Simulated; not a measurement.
Consider the formation energy of Ba(CdP)2 (P-3m1) from the elements. Reaction: 2 P (black phosphorus) + 2 Cd (hcp) + Ba (bcc) → Ba(CdP)2 (P-3m1). A negative value means that the right-hand side lies lower. The value is per atom of the solid.

Ba(CdP)2 (P-3m1), 5 atoms in the cell; this is a cell whose start was taken from, or built on, an entry of a structure database, and that this text hasn't matched to a measured one, k-point mesh 12×12×6 on the run's own vectors.
```xyz
5
Lattice="4.3837 0.0000 0.0000 -2.1919 3.7964 0.0000 0.0000 0.0000 7.4895" Properties=species:S:1:pos:R:3 pbc="T T T"
Ba     0.0000     0.0000     0.0000
Cd     2.1919     1.2655     2.7639
Cd     0.0000     2.5309     4.7255
P      2.1919     1.2655     5.5127
P      0.0000     2.5309     1.9768
```

P (black phosphorus, Cmce), 4 atoms in the cell, k-point mesh 10×8×10 on the run's own vectors. Conventional cell: a = 3.3227 Å, b = 10.1944 Å, c = 4.1607 Å, α = β = γ = 90.00°.

Cd (hcp, P6₃/mmc), 2 atoms in the cell, k-point mesh 24×24×10 on the run's own vectors. Conventional cell: a = 2.9836 Å, b = 2.9836 Å, c = 5.5369 Å, α = 90.00°, β = 90.00°, γ = 120.00°.

Ba (bcc, Im-3m), 1 atom in the cell, k-point mesh 18×18×18 on the run's own vectors. Conventional cell: a = 4.922 Å, b = 4.922 Å, c = 4.922 Å, α = 90.00°, β = 90.00°, γ = 90.00°.

Computed with an electronic-structure code (plane waves, PAW), the program's default PAW set, cutoff 500 eV. The structures are at rest with PBE+D3(BJ); other levels are single points on them. Neutral cells; Fermi-Dirac smearing of at most 0.10 eV in the solids, energies taken to zero width. The lattices are those relaxed with PBE+D3(BJ), so at other levels the solids can be strained. No zero-point or thermal terms. The structures are the rest points that the relaxations reached, not proven lowest. Spin-orbit coupling is left out.

Task: Give the value at the level r2SCAN+D4.

Result: -0.76 eV/atom, for 2 P (black phosphorus) + 2 Cd (hcp) + Ba (bcc) → Ba(CdP)2 (P-3m1).

The program is an electronic-structure code.
